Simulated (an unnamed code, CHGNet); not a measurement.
SrSnO₃ (I4/mcm, No. 140, 10 atoms in the cell; start mp-12867; a measured phase of this formula has another space group): properties by level of theory

```json
[
 {"level (code)": "CHGNet-r²SCAN", "equilibrium lattice constant a (Å)": "5.683", "c axis length (Å)": "8.246"},
 {"level (code)": "LDA (unnamed code)", "equilibrium lattice constant a (Å)": "5.601", "c axis length (Å)": "8.168"},
 {"level (code)": "PBE (unnamed code)", "equilibrium lattice constant a (Å)": "5.734", "c axis length (Å)": "8.336"},
 {"level (code)": "PBE-D4 (unnamed code)", "equilibrium lattice constant a (Å)": "5.695", "c axis length (Å)": "8.298"}
]
```

Caveats: the relaxation could not lower the start's symmetry, so the cell can be a saddle point above a distorted one (CHGNet-r²SCAN, LDA, PBE, PBE-D4). The unnamed code's density-functional and Hartree–Fock values are scalar-relativistic unless marked +SOC, with PAW data made under PBE.

Static lattice: no zero-point or thermal effects.

A start named mp-… is a Materials Project structure, which need not be a measured phase.

The unnamed code is an electronic-structure program.
